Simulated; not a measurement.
Take Ti in the hcp (Mg type) structure (space group P6_3/mmc, No. 194; a = 2.936 Å, c = 4.640 Å; relaxed with 0.1 eV smearing) as the base.

Structures relaxed with r2SCAN, PAW, 500 eV (no spin-orbit coupling).

Base:

Simulated powder pattern, Cu Kα1, λ = 1.54056 Å (kinematic, ideal powder, no thermal factors, no anomalous dispersion; the 8 strongest lines at most, above 2 %, up to 2θ = 90°):

```
2θ (°)  I/Imax (%)    hkl
------  ----------  -----
35.26           25  (100)
38.78           25  (002)
40.41          100  (101)
53.41           14  (102)
63.29           15  (110)
71.31           15  (103)
76.76           16  (112)
77.83           12  (201)
```

One thing is altered: an isotropic linear strain of −0.50 %, atoms relaxed at fixed cell.

### Question
Predict the new powder pattern.

### Answer

Simulated powder pattern, Cu Kα1, λ = 1.54056 Å (kinematic, ideal powder, no thermal factors, no anomalous dispersion; the 8 strongest lines at most, above 2 %, up to 2θ = 90°):

```
2θ (°)  I/Imax (%)    hkl
------  ----------  -----
35.45           25  (100)
38.98           25  (002)
40.63          100  (101)
53.70           14  (102)
63.64           15  (110)
71.72           15  (103)
77.22           16  (112)
78.29           12  (201)
```

The indices refer to the base's conventional cell; one index is shown for lines that coincide.

Whether these cells are dynamically stable was not tested. All final runs are without spin polarisation.
